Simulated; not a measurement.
**Worked sum: formation energy of the neutral Ca_i in GaN (wurtzite, P6₃mc)**

We look at the formation energy of the neutral Ca_i in GaN (wurtzite, P6₃mc). Reaction: 36 GaN (wurtzite) + Ca (fcc) → cell A.

A: a supercell of 72 sites of GaN (wurtzite, P6₃mc) with Ca off the lattice sites (6 N at 2.16–2.45 Å and 3 Ga at 2.42 Å); partly filled levels with PBE (GaN itself has a gap; Ca is a donor here, and its electrons can enter the conduction band); spin state with PBE: run without spin.

Method: PAW, neutral cells at 0 K with nuclei at rest, on structures from PBE. The program runs with its default PAW set. Other levels take these structures. The lattices are those relaxed with PBE, so at other levels the solids can be strained. Larger cells are relaxed from a start prepared with the learned potential CHGNet, on a coarser mesh till forces fall under 0.03 eV/Å, which some starts already meet. A dispersion term (D3(BJ), or D4 for r2SCAN) was computed beside these levels and is taken off wherever the name lacks it. Mesh and cell size may move defect energies by 0.1 eV or more. For a shallow donor in so small a cell the shift can be far larger: its electrons fill the steep conduction band well above its edge, which raises the formation energy above that of a dilute defect. No correction for this band filling is made here. The value holds for the reservoirs listed; other chemical potentials shift it.

Total energies of the cells in eV, at zero smearing width. They compare only within one column; the weights balance every element.

```json
[
 {"cell": "A: GaN:Ca_i", "atoms": "73", "weight": "+1", "r2SCAN": "-152163.84761"},
 {"cell": "GaN (wurtzite)", "atoms": "72", "weight": "−1", "r2SCAN": "-150349.38793"},
 {"cell": "Ca (fcc)", "atoms": "1", "weight": "−1", "r2SCAN": "-1821.67356"}
]
```

r2SCAN: (-152163.84761) − (-150349.38793) − (-1821.67356) = 7.214 eV.
